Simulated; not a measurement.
Base system: AlN in the zinc blende structure (space group F-43m, No. 216; a = 4.403 Å). Axes: x, y, z lie along the cube axes.

Level of theory: PBE (PAW, scalar-relativistic without spin-orbit coupling).

For the base:

* **Pressure**: 0.00 GPa
* **Smallest direct gap**: 3.98 eV

One thing is altered: tensor shear ε_xy = +2.00 % (engineering shear γ = 0.0400), atoms relaxed at fixed cell.

Task: Predict the new pressure and smallest direct gap.

Result: The pressure (mean of the normal stresses, compression positive) goes from zero to 0.11 GPa; the smallest direct gap falls by 0.204 eV (3.98 eV → 3.77 eV).

The cells carry an imposed strain or load. Stability against distortions was not tested. This is not the structure that AlN has at room temperature and ambient pressure.
